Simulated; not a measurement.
Take PbI2 in the CdI2 type structure (space group P-3m1, No. 164) as the base.

```
CELL_PARAMETERS angstrom
      4.56033     0.00000     0.00000
     -2.28016     3.94936     0.00000
      0.00000     0.00000     7.05571
ATOMIC_POSITIONS crystal
  Pb 0.00000 0.00000 0.00000
  I  0.33333 0.66667 0.26664
  I  0.66667 0.33333 0.73336
```

Cartesian axes are those of the cell as printed.

Method: r2SCAN+rVV10, no spin-orbit coupling, earlier PAW set.

Base values:

- Band gap = 2.59 eV
- Shortest interatomic distance = 3.236 Å

It is then changed as follows: the symmetric strain tensor [-0.0022 -0.0165 0.0159; -0.0165 0.0206 -0.0077; 0.0159 -0.0077 -0.0076]; the atoms relax in the strained cell.

Q: Predict the new stress.

A: The stress (xx, yy, zz, yz, xz, xy; compression positive) is (-0.04, -0.40, 0.08, -0.03, -0.30, 0.40) GPa.

Q: What happens to the band gap?

A: The band gap shrinks by 0.06 eV, from 2.59 eV to 2.53 eV.

Q: Predict the new largest internal atomic displacement.

A: The largest internal atomic displacement is 0.083 Å.

Q: Estimate the effect on the shortest interatomic distance.

A: The shortest interatomic distance falls by 0.013 Å to 3.223 Å.

Q: Estimate the effect on the energy relative to the base.

A: The energy rises by 4.2 meV/atom.

With I and Pb present, leaving out spin-orbit coupling can change the band edges. Whether these cells are dynamically stable was not tested.
